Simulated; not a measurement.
Band offset of AlAs/InP (111) on AlAs by the potential line-up, from a (111) superlattice of 4 double layers of AlAs and 5 of InP (both in the zinc blende type), in-plane lattice that of AlAs; the cell holds Al4As4In5P5. Offsets are the edge of InP less that of AlAs.

Values marked by level come from PBE (plane waves to 420 eV, PAW); HSE06 (plane waves to 420 eV, PAW). Geometries and values that name no level are of the first. Spin–orbit coupling is left out; PBE gaps are too small against experiment. Its k-point mesh 9×9×1, Fermi–Dirac width 0.01 eV. HSE06 ran on meshes of its own (6×6×2); its edges and gaps are taken over the mesh and over extra points off it, mostly where PBE has its edges.

```
quantity (eV)                                         AlAs    InP
---------------------------------------------------  -----  -----
valence edge over the bulk's mean potential (HSE06)  0.608  3.471
conduction edge over the same (HSE06)                2.741  4.711
```

In the superlattice the mean electrostatic potential energy in InP lies -2.442 eV against that in AlAs (PBE).

Problem. Work out the offsets.

Solution. Valence: 3.471 − (0.608) + (-2.442) = +0.42 eV. Conduction: 4.711 − (2.741) + (-2.442) = -0.47 eV.
